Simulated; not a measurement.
**(CaTe)6/(KCl)6 rock salt (001) superlattice on CaTe**

A (001) superlattice of 6 layers of CaTe and 6 of KCl (both in the rock salt type), in-plane lattice that of CaTe; the cell holds Ca6Te6K6Cl6. Offsets are the edge of KCl less that of CaTe.

Level of theory: PBE (plane waves to 420 eV, PAW). Scalar-relativistic, without spin–orbit coupling; with elements this heavy it can move edges by tenths of an eV. Its k-point mesh 5×5×1, Fermi–Dirac width 0.01 eV.

```
Property                                                               Value
------------------------------------------------------------------  --------
period                                                               38.39 Å
in-plane lattice vector                                              4.520 Å
PBE gap of the superlattice over the mesh and listed points off it   1.68 eV
valence offset, KCl less CaTe (PBE)                                 -3.42 eV
conduction offset, KCl less CaTe (PBE)                              +0.06 eV
```

```
CELL_PARAMETERS angstrom
      4.51994     0.00000     0.00000
      0.00000     4.51994     0.00000
      0.00000     0.00000    38.39202
ATOMIC_POSITIONS crystal
  Ca 0.00000 0.00000 0.00023
  Te 0.50000 0.50000 0.00164
  Ca 0.50000 0.50000 0.08435
  Te 0.00000 0.00000 0.08365
  Ca 0.00000 0.00000 0.16705
  Te 0.50000 0.50000 0.16743
  Ca 0.50000 0.50000 0.25073
  Te 0.00000 0.00000 0.25035
  Ca 0.00000 0.00000 0.33343
  Te 0.50000 0.50000 0.33412
  Ca 0.50000 0.50000 0.41755
  Te 0.00000 0.00000 0.41614
  K  0.00000 0.00000 0.50294
  Cl 0.50000 0.50000 0.49808
  K  0.50000 0.50000 0.58364
  Cl 0.00000 0.00000 0.58503
  K  0.00000 0.00000 0.66761
  Cl 0.50000 0.50000 0.66709
  K  0.50000 0.50000 0.75016
  Cl 0.00000 0.00000 0.75069
  K  0.00000 0.00000 0.83414
  Cl 0.50000 0.50000 0.83275
  K  0.50000 0.50000 0.91483
  Cl 0.00000 0.00000 0.91970
```
